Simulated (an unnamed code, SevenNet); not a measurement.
## Bulk modulus of cubic perovskite RbCaF3 (cubic form, which distorts at low temperature) at several levels of theory

No measured value is used here.

```csv
level (code),value (GPa),cell (Å³/atom)
SevenNet-l3i5 (SevenNet),___,18.45
LDA (unnamed code),63.6,16.45
PBE (unnamed code),___,18.40
PBEsol (unnamed code),52.7,17.46
r²SCAN (unnamed code),55.1,17.61
HSE06 (unnamed code),50.7,17.97
PBE0 (unnamed code),50.7,17.95
```

### Question
Some entries are withheld; supply them.

### Answer

- SevenNet-l3i5 (SevenNet), value (GPa): 45.8
- PBE (unnamed code), value (GPa): 47.2

SevenNet-l3i5, LDA, PBE, PBEsol, r²SCAN, HSE06, PBE0: the relaxation could not lower the start's symmetry, so the cell can be a saddle point above a distorted one. Each level is taken at its own relaxed cell. Cutoffs and k meshes differ between the levels. The unnamed code's density-functional and Hartree–Fock values are scalar-relativistic unless marked +SOC, with PAW data made under PBE.

Machine-learned potentials (SevenNet-l3i5) are trained on DFT data, which may include these solids.
